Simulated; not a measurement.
## Na2S, response to strain

Base system: Na₂S in the anti-fluorite structure (space group Fm-3m, No. 225; a = 6.501 Å).

Strains are applied to the cell and any free atomic positions relax.

Calculations: unnamed code, PBEsol, PAW, cutoff 420 eV, without spin-orbit coupling.

```csv
isotropic strain (%),band gap (eV)
-3,2.74
-1.5,2.58
-0.5,2.48
0,2.43
0.5,2.38
1,?
1.5,2.29
2,2.24
2.5,2.20
```

Q: Fit E_g = E₀ + Dε (ε in %) to the rows shown and predict the withheld row.

A: Least squares on the printed values gives E₀ = 2.44 eV, D = -98.1 meV per % of strain (largest residual 0.01 eV); this predicts 2.34 eV, and the run gives 2.33 eV, in agreement.

Whether these cells are dynamically stable was not tested.
